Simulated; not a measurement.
Starting geometry of a relaxation of a model of amorphous carbon (C$_{100}$), as a machine-learned potential (CHGNet) and a short ab initio anneal left it, thermal displacements included (the thermostat lags, so the frame can be far hotter than the set 300 K). It is a model cell: composition and the density aimed at (3.24 g/cm³) were chosen by hand, but the cell widened during the preparation and is clearly less dense than that.

```yaml
crystal:
  lattice:
    - [9.63647, 0.00000, 0.00000]
    - [0.00000, 9.63647, 0.00000]
    - [0.00000, 0.00000, 9.63647]
  atoms:
    - { symbol: C, position: [0.68614, 0.73650, 0.85880] }
    - { symbol: C, position: [0.91257, 0.55495, 0.28072] }
    - { symbol: C, position: [0.45197, 0.33273, 0.92066] }
    - { symbol: C, position: [0.34701, 0.77509, 0.05220] }
    - { symbol: C, position: [0.16820, 0.09860, 0.54397] }
    - { symbol: C, position: [0.53021, 0.68672, 0.63502] }
    - { symbol: C, position: [0.21906, 0.60814, 0.36418] }
    - { symbol: C, position: [0.44506, 0.71559, 0.41447] }
    - { symbol: C, position: [0.33629, 0.95453, 0.66069] }
    - { symbol: C, position: [0.23470, 0.24920, 0.27381] }
    - { symbol: C, position: [0.95434, 0.11079, 0.36073] }
    - { symbol: C, position: [0.58203, 0.55156, 0.62939] }
    - { symbol: C, position: [0.62621, 0.16923, 0.66662] }
    - { symbol: C, position: [0.56727, 0.33563, 0.48402] }
    - { symbol: C, position: [0.27065, 0.19091, 0.53093] }
    - { symbol: C, position: [0.84190, 0.60181, 0.67213] }
    - { symbol: C, position: [0.88985, 0.84956, 0.91024] }
    - { symbol: C, position: [0.52867, 0.24108, 0.57626] }
    - { symbol: C, position: [0.16267, 0.54946, 0.60280] }
    - { symbol: C, position: [0.72532, 0.85833, 0.06658] }
    - { symbol: C, position: [0.50886, 0.19384, 0.99009] }
    - { symbol: C, position: [0.53026, 0.75179, 0.88129] }
    - { symbol: C, position: [0.95123, 0.17972, 0.83369] }
    - { symbol: C, position: [0.59843, 0.12276, 0.89881] }
    - { symbol: C, position: [0.77150, 0.75716, 0.71737] }
    - { symbol: C, position: [0.73541, 0.12845, 0.93304] }
    - { symbol: C, position: [0.66713, 0.38759, 0.06151] }
    - { symbol: C, position: [0.90941, 0.95204, 0.41023] }
    - { symbol: C, position: [0.73127, 0.20009, 0.30565] }
    - { symbol: C, position: [0.88309, 0.52700, 0.06180] }
    - { symbol: C, position: [0.11384, 0.23752, 0.04331] }
    - { symbol: C, position: [0.11691, 0.20662, 0.19571] }
    - { symbol: C, position: [0.00132, 0.25852, 0.72378] }
    - { symbol: C, position: [0.91642, 0.12576, 0.09563] }
    - { symbol: C, position: [0.58681, 0.28554, 0.33987] }
    - { symbol: C, position: [0.31054, 0.32461, 0.88992] }
    - { symbol: C, position: [0.22108, 0.66123, 0.23129] }
    - { symbol: C, position: [0.59115, 0.26762, 0.10262] }
    - { symbol: C, position: [0.50212, 0.27671, 0.23531] }
    - { symbol: C, position: [0.59592, 0.47167, 0.50181] }
    - { symbol: C, position: [0.96055, 0.58432, 0.41570] }
    - { symbol: C, position: [0.77957, 0.11543, 0.07245] }
    - { symbol: C, position: [0.54927, 0.07730, 0.75743] }
    - { symbol: C, position: [0.83944, 0.87302, 0.16158] }
    - { symbol: C, position: [0.53279, 0.43374, 0.86772] }
    - { symbol: C, position: [0.19631, 0.97539, 0.61543] }
    - { symbol: C, position: [0.76780, 0.46635, 0.14074] }
    - { symbol: C, position: [0.36337, 0.22468, 0.21385] }
    - { symbol: C, position: [0.98617, 0.86908, 0.66891] }
    - { symbol: C, position: [0.47488, 0.82234, 0.01626] }
    - { symbol: C, position: [0.99137, 0.13454, 0.21722] }
    - { symbol: C, position: [0.09743, 0.77451, 0.03702] }
    - { symbol: C, position: [0.30905, 0.55747, 0.58131] }
    - { symbol: C, position: [0.24122, 0.22619, 0.97382] }
    - { symbol: C, position: [0.90963, 0.51636, 0.77824] }
    - { symbol: C, position: [0.02124, 0.39731, 0.72812] }
    - { symbol: C, position: [0.39772, 0.17814, 0.59789] }
    - { symbol: C, position: [0.57211, 0.82420, 0.24506] }
    - { symbol: C, position: [0.10399, 0.66632, 0.13671] }
    - { symbol: C, position: [0.73103, 0.60143, 0.93090] }
    - { symbol: C, position: [0.83574, 0.18468, 0.39250] }
    - { symbol: C, position: [0.44427, 0.77791, 0.28483] }
    - { symbol: C, position: [0.20049, 0.23424, 0.41839] }
    - { symbol: C, position: [0.99419, 0.18604, 0.97722] }
    - { symbol: C, position: [0.63941, 0.47232, 0.95666] }
    - { symbol: C, position: [0.75170, 0.82995, 0.93669] }
    - { symbol: C, position: [0.80665, 0.90345, 0.29737] }
    - { symbol: C, position: [0.76364, 0.19079, 0.67367] }
    - { symbol: C, position: [0.15297, 0.46562, 0.72121] }
    - { symbol: C, position: [0.27255, 0.42279, 0.78340] }
    - { symbol: C, position: [0.85563, 0.21655, 0.54296] }
    - { symbol: C, position: [0.81751, 0.13278, 0.80870] }
    - { symbol: C, position: [0.67762, 0.86797, 0.34212] }
    - { symbol: C, position: [0.64542, 0.85024, 0.48961] }
    - { symbol: C, position: [0.70827, 0.15861, 0.17595] }
    - { symbol: C, position: [0.32970, 0.63328, 0.44816] }
    - { symbol: C, position: [0.21903, 0.83017, 0.82001] }
    - { symbol: C, position: [0.53170, 0.76309, 0.50875] }
    - { symbol: C, position: [0.98048, 0.20328, 0.58726] }
    - { symbol: C, position: [0.10479, 0.58443, 0.48038] }
    - { symbol: C, position: [0.34929, 0.83230, 0.72888] }
    - { symbol: C, position: [0.12054, 0.89974, 0.71880] }
    - { symbol: C, position: [0.72346, 0.51980, 0.43369] }
    - { symbol: C, position: [0.42834, 0.06840, 0.67835] }
    - { symbol: C, position: [0.46933, 0.75538, 0.75364] }
    - { symbol: C, position: [0.51152, 0.47471, 0.73607] }
    - { symbol: C, position: [0.91454, 0.80980, 0.77416] }
    - { symbol: C, position: [0.36665, 0.17202, 0.06055] }
    - { symbol: C, position: [0.75676, 0.83540, 0.57535] }
    - { symbol: C, position: [0.33109, 0.74626, 0.18797] }
    - { symbol: C, position: [0.86008, 0.54276, 0.90957] }
    - { symbol: C, position: [0.88743, 0.90633, 0.54015] }
    - { symbol: C, position: [0.58210, 0.86586, 0.10776] }
    - { symbol: C, position: [0.37823, 0.47356, 0.68453] }
    - { symbol: C, position: [0.77877, 0.49488, 0.29506] }
    - { symbol: C, position: [0.83694, 0.56953, 0.52239] }
    - { symbol: C, position: [0.22568, 0.78993, 0.96225] }
    - { symbol: C, position: [0.06459, 0.16522, 0.45003] }
    - { symbol: C, position: [0.97677, 0.86526, 0.04124] }
    - { symbol: C, position: [0.97768, 0.58273, 0.15370] }
```

The numbers are results of PBE-D3(BJ), scalar-relativistic without spin-orbit coupling (plane waves to 420 eV, PAW), not measurements. Sampling: one k-point at (1/4, 1/4, 1/4); Fermi-Dirac width 0.05 eV; no spin polarisation. The cell may change its volume and shape.

Bonds are counted up to C-C 1.78 Å.

**Question.** What does the relaxation do?

**Answer.** The energy falls by 256 meV/atom in 14 steps, and the largest force component goes from 7.22 to 0.018 eV/Å. The calculation finished and met its thresholds. The volume changes by +2.7 %, to 919.2 Å³ (the energy change holds a step of up to some meV/atom where a fresh plane-wave basis is taken at the new cell). Stress components of up to 0.0 GPa stay. Mean coordination at one set of cut-offs (metal atoms count anions alone where O, N, F or Cl are present): C 3.06 to 3.06.

**Question.** How do the atoms move (Å, apart from the cell's own change and a common shift)?

**Answer.** 
```json
[
 {"atom": "C60", "dx": "-0.11", "dy": "-0.29", "dz": "-0.32"},
 {"atom": "C40", "dx": "0.41", "dy": "-0.03", "dz": "0.18"},
 {"atom": "C93", "dx": "0.01", "dy": "-0.39", "dz": "0.01"},
 {"atom": "C7", "dx": "-0.05", "dy": "0.34", "dz": "0.18"},
 {"atom": "C81", "dx": "-0.12", "dy": "0.13", "dz": "0.33"},
 {"atom": "C83", "dx": "0.33", "dy": "-0.12", "dz": "0.11"},
 {"atom": "C9", "dx": "-0.07", "dy": "0.15", "dz": "0.32"},
 {"atom": "C96", "dx": "0.31", "dy": "-0.18", "dz": "0.05"},
 {"atom": "C74", "dx": "0.19", "dy": "-0.28", "dz": "-0.11"},
 {"atom": "C88", "dx": "-0.02", "dy": "0.35", "dz": "0.02"},
 {"atom": "C27", "dx": "-0.07", "dy": "0.28", "dz": "0.18"},
 {"atom": "C75", "dx": "-0.04", "dy": "0.28", "dz": "-0.14"},
 {"atom": "C21", "dx": "-0.11", "dy": "0.28", "dz": "0.08"},
 {"atom": "C70", "dx": "-0.05", "dy": "-0.13", "dz": "-0.28"},
 {"atom": "C31", "dx": "0.12", "dy": "-0.22", "dz": "-0.18"},
 {"atom": "C37", "dx": "-0.10", "dy": "0.25", "dz": "0.15"},
 {"atom": "C99", "dx": "-0.20", "dy": "-0.22", "dz": "0.02"},
 {"atom": "C50", "dx": "0.08", "dy": "-0.27", "dz": "-0.07"},
 {"atom": "C69", "dx": "-0.10", "dy": "-0.08", "dz": "-0.26"},
 {"atom": "C2", "dx": "0.21", "dy": "-0.05", "dz": "0.19"},
 {"atom": "C41", "dx": "0.16", "dy": "-0.11", "dz": "0.21"},
 {"atom": "C32", "dx": "0.04", "dy": "-0.15", "dz": "-0.24"},
 {"atom": "C66", "dx": "0.07", "dy": "-0.27", "dz": "0.03"},
 {"atom": "C42", "dx": "0.05", "dy": "0.20", "dz": "-0.18"},
 {"atom": "C46", "dx": "-0.02", "dy": "0.10", "dz": "0.25"},
 {"atom": "C36", "dx": "-0.01", "dy": "-0.04", "dz": "-0.27"},
 {"atom": "C1", "dx": "0.00", "dy": "-0.20", "dz": "-0.17"},
 {"atom": "C15", "dx": "0.05", "dy": "-0.16", "dz": "-0.20"},
 {"atom": "C25", "dx": "0.16", "dy": "-0.15", "dz": "-0.13"},
 {"atom": "C20", "dx": "-0.04", "dy": "-0.24", "dz": "0.05"},
 {"atom": "C95", "dx": "0.24", "dy": "0.04", "dz": "0.03"},
 {"atom": "C56", "dx": "0.04", "dy": "0.14", "dz": "0.19"},
 {"atom": "C43", "dx": "-0.06", "dy": "0.23", "dz": "-0.03"},
 {"atom": "C57", "dx": "0.03", "dy": "-0.06", "dz": "-0.22"},
 {"atom": "C89", "dx": "0.18", "dy": "-0.13", "dz": "-0.06"},
 {"atom": "C79", "dx": "-0.07", "dy": "0.21", "dz": "-0.06"},
 {"atom": "C71", "dx": "-0.16", "dy": "-0.13", "dz": "0.09"},
 {"atom": "C59", "dx": "-0.07", "dy": "0.07", "dz": "0.20"},
 {"atom": "C72", "dx": "-0.07", "dy": "0.19", "dz": "-0.08"},
 {"atom": "C10", "dx": "-0.10", "dy": "-0.18", "dz": "-0.07"},
 {"atom": "C76", "dx": "0.03", "dy": "0.12", "dz": "0.17"},
 {"atom": "C16", "dx": "0.20", "dy": "-0.07", "dz": "0.03"},
 {"atom": "C34", "dx": "0.08", "dy": "0.03", "dz": "-0.19"},
 {"atom": "C17", "dx": "0.01", "dy": "-0.20", "dz": "0.01"},
 {"atom": "C26", "dx": "-0.10", "dy": "0.03", "dz": "-0.17"},
 {"atom": "C67", "dx": "0.08", "dy": "-0.18", "dz": "-0.03"},
 {"atom": "C38", "dx": "-0.07", "dy": "0.10", "dz": "0.15"},
 {"atom": "C61", "dx": "-0.12", "dy": "-0.13", "dz": "0.09"},
 {"atom": "C91", "dx": "0.01", "dy": "0.05", "dz": "0.18"},
 {"atom": "C100", "dx": "0.07", "dy": "0.01", "dz": "0.17"},
 {"atom": "C47", "dx": "-0.01", "dy": "0.13", "dz": "0.13"},
 {"atom": "C44", "dx": "0.01", "dy": "-0.14", "dz": "-0.12"},
 {"atom": "C54", "dx": "0.12", "dy": "0.13", "dz": "-0.03"},
 {"atom": "C3", "dx": "-0.06", "dy": "0.00", "dz": "-0.17"},
 {"atom": "C48", "dx": "-0.03", "dy": "0.16", "dz": "-0.08"},
 {"atom": "C94", "dx": "-0.11", "dy": "0.12", "dz": "0.07"},
 {"atom": "C86", "dx": "-0.13", "dy": "0.12", "dz": "0.01"},
 {"atom": "C63", "dx": "-0.08", "dy": "-0.05", "dz": "-0.15"},
 {"atom": "C73", "dx": "0.03", "dy": "-0.16", "dz": "-0.04"},
 {"atom": "C55", "dx": "0.11", "dy": "0.10", "dz": "0.07"},
 {"atom": "C23", "dx": "-0.09", "dy": "0.13", "dz": "-0.02"},
 {"atom": "C92", "dx": "0.07", "dy": "-0.14", "dz": "0.00"},
 {"atom": "C52", "dx": "-0.08", "dy": "0.00", "dz": "0.14"},
 {"atom": "C87", "dx": "-0.13", "dy": "0.07", "dz": "-0.06"},
 {"atom": "C11", "dx": "0.05", "dy": "-0.14", "dz": "-0.05"},
 {"atom": "C97", "dx": "-0.15", "dy": "0.00", "dz": "0.04"},
 {"atom": "C29", "dx": "-0.12", "dy": "0.09", "dz": "0.03"},
 {"atom": "C13", "dx": "-0.11", "dy": "0.08", "dz": "-0.07"},
 {"atom": "C80", "dx": "0.04", "dy": "0.10", "dz": "-0.10"},
 {"atom": "C51", "dx": "0.08", "dy": "-0.03", "dz": "-0.12"},
 {"atom": "C28", "dx": "-0.03", "dy": "-0.09", "dz": "-0.11"},
 {"atom": "C24", "dx": "-0.14", "dy": "-0.01", "dz": "-0.03"},
 {"atom": "C22", "dx": "0.08", "dy": "0.05", "dz": "-0.10"},
 {"atom": "C5", "dx": "0.06", "dy": "-0.13", "dz": "0.01"},
 {"atom": "C8", "dx": "-0.06", "dy": "0.10", "dz": "0.08"},
 {"atom": "C78", "dx": "0.14", "dy": "-0.04", "dz": "0.01"},
 {"atom": "C53", "dx": "-0.01", "dy": "0.13", "dz": "0.05"},
 {"atom": "C35", "dx": "0.02", "dy": "-0.07", "dz": "0.12"},
 {"atom": "C64", "dx": "0.05", "dy": "-0.04", "dz": "-0.11"},
 {"atom": "C39", "dx": "-0.08", "dy": "0.01", "dz": "0.10"},
 {"atom": "C98", "dx": "-0.01", "dy": "-0.03", "dz": "0.12"},
 {"atom": "C14", "dx": "0.06", "dy": "0.11", "dz": "0.01"},
 {"atom": "C68", "dx": "-0.11", "dy": "-0.05", "dz": "-0.04"},
 {"atom": "C30", "dx": "-0.01", "dy": "0.07", "dz": "0.09"},
 {"atom": "C12", "dx": "-0.01", "dy": "0.03", "dz": "0.11"},
 {"atom": "C19", "dx": "0.06", "dy": "0.05", "dz": "-0.08"},
 {"atom": "C77", "dx": "-0.10", "dy": "0.02", "dz": "0.05"},
 {"atom": "C84", "dx": "-0.09", "dy": "0.04", "dz": "0.05"},
 {"atom": "C49", "dx": "-0.05", "dy": "0.09", "dz": "0.02"},
 {"atom": "C18", "dx": "-0.08", "dy": "0.03", "dz": "-0.06"},
 {"atom": "C85", "dx": "-0.07", "dy": "0.05", "dz": "0.04"},
 {"atom": "C82", "dx": "-0.08", "dy": "0.02", "dz": "-0.04"},
 {"atom": "C6", "dx": "0.05", "dy": "0.07", "dz": "0.01"},
 {"atom": "C33", "dx": "0.01", "dy": "0.07", "dz": "0.03"},
 {"atom": "C58", "dx": "-0.07", "dy": "0.02", "dz": "0.04"},
 {"atom": "C65", "dx": "-0.03", "dy": "0.00", "dz": "-0.07"},
 {"atom": "C90", "dx": "-0.01", "dy": "0.05", "dz": "0.05"},
 {"atom": "C4", "dx": "-0.05", "dy": "0.03", "dz": "-0.04"},
 {"atom": "C45", "dx": "-0.04", "dy": "-0.03", "dz": "-0.05"},
 {"atom": "C62", "dx": "-0.05", "dy": "-0.04", "dz": "0.03"}
]
```
